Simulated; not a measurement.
## C54 TiSi2 (0 0 1) on Si0.5Ge0.5, ordered in pairs of (001) planes (1 1 1), Ga on 2 of 4 substrate sites at each interface (film strained to the substrate, started from cuts of the bulks and a machine-learned relaxation; slabs Ge16Ga4Si20 and Si48Ti24, which can lie off the formulas)

A periodic stack without vacuum, C54 TiSi2 (0 0 1) on Si0.5Ge0.5, ordered in pairs of (001) planes (1 1 1), Ga on 2 of 4 substrate sites at each interface (film strained to the substrate, started from cuts of the bulks and a machine-learned relaxation; slabs Ge16Ga4Si20 and Si48Ti24, which can lie off the formulas): substrate slab Ge16Ga4Si20, film Si48Ti24, surface cells [[0, -1], [2, -1]] and [[0, -1], [3, 1]], film strained by -4.8 and -4.2 %, outermost planes GeSi/GeSi and SiTi/SiTi as cut, which need not be the usual terminations and can put a slab off its formula.

The start was prepared with a machine-learned potential, and the result is one local minimum, with the in-plane cell held and forces under 0.04 eV/Å; the film can end far from its bulk form.

Calculation: PBE (plane waves to 420 eV, PAW). No spin–orbit coupling; the runs are not spin-polarised; PBE gaps are too small against experiment. Its k-point mesh 4×4×1, Fermi–Dirac width 0.05 eV.

interface area: 54.4 Å²
period: 33.64 Å
heights between the nearest atoms of the two slabs at the two interfaces: 1.87 and 1.86 Å
Ga–Ti contacts across the interfaces within 1.22 times the sum of covalent radii: 8, mean 3.05 Å
Ga–Si contacts across the interfaces within 1.22 times the sum of covalent radii: 8, mean 2.64 Å
Si–Ti contacts across the interfaces within 1.22 times the sum of covalent radii: 8, mean 2.80 Å
Si–Si contacts across the interfaces within 1.22 times the sum of covalent radii: 4, mean 2.58 Å
hole barrier (PBE): 0.15 eV
electron barrier (PBE): 0.11 eV

```
CELL_PARAMETERS angstrom
      7.92213     0.00075     0.04414
      3.95710     6.86153    -0.15294
     -2.12138     1.98222    33.58522
ATOMIC_POSITIONS crystal
  Ge 0.04625 0.04245 0.05839
  Ge 0.54630 0.54250 0.05794
  Ga 0.35876 0.38267 0.03127
  Ga 0.87052 0.87043 0.03192
  Ge 0.74330 0.69555 0.15271
  Ge 0.24741 0.19157 0.15303
  Ge 0.07195 0.01830 0.13188
  Ge 0.56071 0.52951 0.13154
  Ge 0.44612 0.33949 0.25096
  Ge 0.93965 0.84569 0.25068
  Ge 0.76157 0.68013 0.22643
  Ge 0.26818 0.17377 0.22672
  Ge 0.13614 0.00101 0.34547
  Ge 0.64709 0.49028 0.34589
  Ge 0.46446 0.32420 0.32469
  Ge 0.96044 0.82790 0.32437
  Ga 0.84865 0.63834 0.44622
  Ga 0.33777 0.14906 0.44556
  Ge 0.16179 0.97761 0.41893
  Ge 0.66197 0.47789 0.41949
  Si 0.04417 0.53985 0.06196
  Si 0.53923 0.04057 0.05528
  Si 0.36949 0.88082 0.02904
  Si 0.87843 0.38346 0.03626
  Si 0.74122 0.18870 0.15344
  Si 0.24369 0.68781 0.15880
  Si 0.07491 0.53287 0.13214
  Si 0.57021 0.03153 0.12711
  Si 0.44131 0.84020 0.25282
  Si 0.93769 0.33961 0.24815
  Si 0.76650 0.17938 0.22460
  Si 0.27015 0.68001 0.22928
  Si 0.13302 0.48667 0.34540
  Si 0.63767 0.98834 0.35029
  Si 0.46686 0.83101 0.32393
  Si 0.96418 0.33176 0.31864
  Si 0.83863 0.13930 0.44825
  Si 0.32974 0.63675 0.44115
  Si 0.16375 0.48001 0.41567
  Si 0.66863 0.97984 0.42208
  Si 0.08919 0.09920 0.70644
  Si 0.42301 0.43179 0.70651
  Si 0.75640 0.76505 0.70596
  Si 0.76482 0.09886 0.70634
  Si 0.09730 0.43350 0.70598
  Si 0.43099 0.76634 0.70656
  Si 0.37376 0.30318 0.51223
  Si 0.69250 0.62943 0.51318
  Si 0.03862 0.95729 0.51322
  Si 0.69072 0.30388 0.51321
  Si 0.03567 0.63755 0.51252
  Si 0.35678 0.96021 0.51281
  Si 0.54754 0.11728 0.57515
  Si 0.88565 0.45104 0.57550
  Si 0.21179 0.78874 0.57927
  Si 0.22344 0.12212 0.57612
  Si 0.55828 0.45187 0.57926
  Si 0.88180 0.79200 0.57473
  Si 0.91076 0.27638 0.64189
  Si 0.24351 0.60887 0.64229
  Si 0.57743 0.94334 0.64215
  Si 0.23505 0.27631 0.64178
  Si 0.56840 0.60986 0.64264
  Si 0.90136 0.94294 0.64184
  Si 0.16973 0.06341 0.96411
  Si 0.51566 0.39193 0.96433
  Si 0.83455 0.71776 0.96516
  Si 0.85095 0.06089 0.96460
  Si 0.17278 0.38315 0.96490
  Si 0.51766 0.71672 0.96420
  Si 0.45191 0.25595 0.77141
  Si 0.78528 0.58926 0.77087
  Si 0.11914 0.92182 0.77094
  Si 0.77732 0.25466 0.77082
  Si 0.11096 0.58757 0.77139
  Si 0.44353 0.92215 0.77103
  Si 0.63080 0.07761 0.83522
  Si 0.96474 0.41216 0.83509
  Si 0.29749 0.74458 0.83548
  Si 0.30691 0.07803 0.83554
  Si 0.63981 0.41113 0.83474
  Si 0.97323 0.74470 0.83562
  Si 0.99645 0.23218 0.89811
  Si 0.32276 0.56971 0.90190
  Si 0.66082 0.90385 0.90223
  Si 0.32645 0.22895 0.90262
  Si 0.65016 0.56893 0.89814
  Si 0.98499 0.89873 0.90131
  Ti 0.42696 0.09939 0.70679
  Ti 0.76042 0.43213 0.70657
  Ti 0.09385 0.76567 0.70665
  Ti 0.03006 0.29725 0.50756
  Ti 0.36628 0.63185 0.51555
  Ti 0.69579 0.96848 0.50375
  Ti 0.88506 0.12065 0.57684
  Ti 0.21906 0.45329 0.57687
  Ti 0.54966 0.78759 0.57792
  Ti 0.57330 0.27439 0.64183
  Ti 0.90522 0.61038 0.64047
  Ti 0.23900 0.94473 0.64210
  Ti 0.51243 0.05241 0.97365
  Ti 0.84207 0.38892 0.96187
  Ti 0.17868 0.72353 0.96989
  Ti 0.11440 0.25534 0.77072
  Ti 0.44783 0.58887 0.77080
  Ti 0.78134 0.92160 0.77057
  Ti 0.96918 0.07625 0.83529
  Ti 0.30303 0.41059 0.83689
  Ti 0.63496 0.74655 0.83555
  Ti 0.65853 0.23343 0.89945
  Ti 0.98941 0.56761 0.90052
  Ti 0.32338 0.90022 0.90053
```
